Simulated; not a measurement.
The reference is WC (space group P-6m2, No. 187; relaxed with 0.1 eV smearing).

```
WC
1.0
    2.92257     0.00000     0.00000
   -1.46128     2.53102     0.00000
    0.00000     0.00000     2.84637
W C
1 1
Direct
  0.00000   0.00000   0.00000
  0.66667   0.33333   0.50000
```

Cartesian axes are those of the cell as printed.

Calculations: PBE, no SOC, earlier PAW set.

It is then changed as follows: tensor shear ε_xy = +2.23 % (engineering shear γ = 0.0446), atoms relaxed at fixed cell.

### Question
Predict the stress tensor and what it implies for the stiffness.

### Answer
Stress of the strained cell less that of the base (GPa, compression positive):
```
    0.1   -10.6     0.0
  -10.6     1.2     0.0
    0.0     0.0    -0.1
```

Then −Δσ/γ with γ = 2ε = 0.0446 gives secant stiffness values (nonlinear terms included at this strain): C66 ≈ 238 GPa.

As a check, the harmonic strain energy −½ V₀ Δσ:ε is 16 meV/atom; the computed energy rise is 15 meV/atom.

Stability against distortions was not tested. All final runs are without spin polarisation.
